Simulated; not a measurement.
**HgTe: alloy series**

The parent structure is HgTe in the zinc blende structure (space group F-43m, No. 216).

```xyz
2
Lattice="0.0000 3.2550 3.2550 3.2550 0.0000 3.2550 3.2550 3.2550 0.0000" Properties=species:S:1:pos:R:3 pbc="T T T"
Te     4.8824     4.8824     4.8824
Hg     0.0000     0.0000     0.0000
```

The other end (x = 1) is HgSb in the zinc blende structure (space group F-43m, No. 216; a hypothetical phase, not in the database extracts checked): 32.75 Å³/atom, gap zero; this end may not be an ambient phase.

Sb replaces a fraction x of Te; each row is one arrangement (x, atoms in the cell, starting space group or random), fully relaxed.

Calculations: plane-wave PAW DFT at the PBEsol level (unnamed code 420 eV), no SOC, earlier PAW set.

Notes on the quantities. mixing energy: to 0.01 eV only: unlike meshes or grids; against an end that may be hypothetical; deviation of the volume from the linear: Vegard-type) interpolation.

```tsv
change	mixing energy	deviation of the volume from the linear
x(Sb) = 0.25, 8 atoms, Amm2	0.00 eV/atom	-0.2 %
x(Sb) = 0.5, 8 atoms, P-4m2	0.00 eV/atom	-0.3 %
x(Sb) = 0.5, 4 atoms, P-4m2	0.00 eV/atom	-0.6 %
x(Sb) = 0.5, 8 atoms, Pmn2_1	+0.01 eV/atom	-0.3 %
x(Sb) = 0.75, 8 atoms, P-43m	0.00 eV/atom	0.0 %
```

These are small ordered cells, not random alloys; other orderings at the same x differ. With Hg and Te present, leaving out spin-orbit coupling can change the band edges. No phonon test of stability was made. All final runs are without spin polarisation. An odd electron count without spin: Hg4SbTe3, HgSb, Hg2SbTe and Hg4Sb3Te. Zinc blende HgTe is a zero-gap semimetal with inverted bands, so a zero gap there is a property of the material.
